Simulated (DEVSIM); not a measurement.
Structure: TiN/AlN/p-In0.53Ga0.47As capacitor, at 300 K.

| layer (left to right) | material | thickness (nm) | Na (cm⁻³) |
|---|---|---|---|
| 1 | AlN | 5.60 | - |
| 2 | In0.53Ga0.47As | 4600 | 1.5e16 |

Metal gate on the left, work function 4.7 eV. Fixed charge at the semiconductor interface 0 cm⁻² (in units of +e); no interface traps.

Constants are typed, rounded textbook-type inputs, not results; the design itself was drawn at random and stands for no fabricated device. Values at 300 K.

| parameter | AlN | In0.53Ga0.47As |
|---|---|---|
| gap (eV) | 6.1 | 0.74 |
| affinity (eV) | 1.9 | 4.51 |
| permittivity | 8.5 | 13.9 |
| Nc (cm⁻³) | - | 2.1e17 |
| Nv (cm⁻³) | - | 7.7e18 |

Simulated with DEVSIM: 1D Poisson equation in equilibrium, Boltzmann statistics, complete ionisation; no quantum confinement or tunnelling. Metal contacts follow the ideal Schottky-Mott rule: no Fermi-level pinning, no interface dipoles.

**Question.** Tabulate band edges, carrier densities and field at -0.05 V on the gate.

**Answer.** Energies count from the Fermi level of the right contact; mesh points crowd at the junctions.

```csv
x (μm),Ec (eV),Ev (eV),n (cm⁻³),p (cm⁻³),field (V/cm)
0.000,2.850,-3.250,< 1e2,< 1e2,54000
0.001150,2.856,-3.244,< 1e2,< 1e2,54000
0.002985,2.866,-3.234,< 1e2,< 1e2,54000
0.004665,2.875,-3.225,< 1e2,< 1e2,54000
0.006182,0.272,-0.468,5.6e12,1.1e11,33000
0.008239,0.279,-0.461,4.3e12,1.4e11,33000
0.01301,0.294,-0.446,2.4e12,2.5e11,32000
0.02894,0.343,-0.397,3.7e11,1.6e12,29000
0.05784,0.417,-0.323,2.1e10,2.9e13,23000
0.1249,0.529,-0.211,2.8e8,2.2e15,10000
0.2670,0.577,-0.163,4.2e7,1.4e16,380
0.7809,0.579,-0.161,4.0e7,1.5e16,≈ 0
1.697,0.579,-0.161,4.0e7,1.5e16,≈ 0
3.175,0.579,-0.161,4.0e7,1.5e16,≈ 0
4.106,0.579,-0.161,4.0e7,1.5e16,≈ 0
4.377,0.579,-0.161,4.0e7,1.5e16,≈ 0
4.505,0.579,-0.161,4.0e7,1.5e16,≈ 0
4.560,0.579,-0.161,4.0e7,1.5e16,≈ 0
4.591,0.579,-0.161,4.0e7,1.5e16,≈ 0
4.599,0.579,-0.161,4.0e7,1.5e16,≈ 0
4.604,0.579,-0.161,4.0e7,1.5e16,≈ 0
4.606,0.579,-0.161,4.0e7,1.5e16,≈ 0
```
